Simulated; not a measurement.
Consider the following.

```xyz
4
Lattice="3.0920 0.0000 0.0102 -1.5460 2.6777 -0.0051 0.0167 0.0000 5.0743" Properties=species:S:1:pos:R:3 pbc="T T T"
Si     0.0158     1.7851     5.0722
Si     1.5534     0.8926     2.5401
C      0.0072     1.7852     1.9050
C      1.5616     0.8925     4.4472
```

No spin polarisation.

Level of theory: PBE, no spin-orbit coupling. Settings: 12×12×7 k-points, 0.05 eV Fermi–Dirac smearing.

Q: What electron mass does the calculation give?

A: 0.26 mₑ along z, 0.44 mₑ across (off the special points).

Q: What gap character does the calculation give?

A: Indirect, Γ → k = (1/3, 1/3, 0) in the run's primitive reciprocal basis.

The cells carry an imposed strain or load. Masses are band curvatures over ±0.01 Å⁻¹ around the edge. Stability against distortions was not tested. The cell was made from SiC in the wurtzite structure (space group P6_3mc, No. 186) by this change: tensor shear ε_xz = +0.33 %.
